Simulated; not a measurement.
Take W in the bcc (W type) structure (space group Im-3m, No. 229; a = 3.1838 Å; relaxed with 0.1 eV smearing) as the base. Axes: x, y, z lie along the cube axes.

Calculations: unnamed code, PBE, PAW, cutoff 420 eV, scalar-relativistic without spin-orbit coupling.

Strains are applied to the cell and any free atomic positions relax; under stress the whole cell relaxes.

One change was made to it. Results:

The energy goes up by 0.5 meV/atom; the volume per atom falls by 0.04 Å³ to 16.10 Å³.

**Question.** Which of these changes matches the shifts?
A) uniaxial strain ε_zz = +0.94 %
B) strain tensor (xx, yy, zz, yz, xz, xy) = (−0.15, −1.11, +0.58, +0.17, +0.65, +0.88) %
C) uniaxial stress, 2 GPa compression along x
D) strain tensor (xx, yy, zz, yz, xz, xy) = (−0.71, −2.24, +0.30, −0.13, +0.05, +0.09) %
E) uniaxial strain ε_zz = +2.54 %

**Answer.** C, uniaxial stress, 2 GPa compression along x. For comparison, the energy relative to the base in the other runs: uniaxial strain ε_zz = +2.54 % gives +16 meV/atom; uniaxial strain ε_zz = +0.94 % gives +2.2 meV/atom; strain tensor (xx, yy, zz, yz, xz, xy) = (−0.71, −2.24, +0.30, −0.13, +0.05, +0.09) % gives +17 meV/atom; strain tensor (xx, yy, zz, yz, xz, xy) = (−0.15, −1.11, +0.58, +0.17, +0.65, +0.88) % gives +6.5 meV/atom.

Stability under load was not tested beyond the relaxation. All final runs are without spin polarisation.
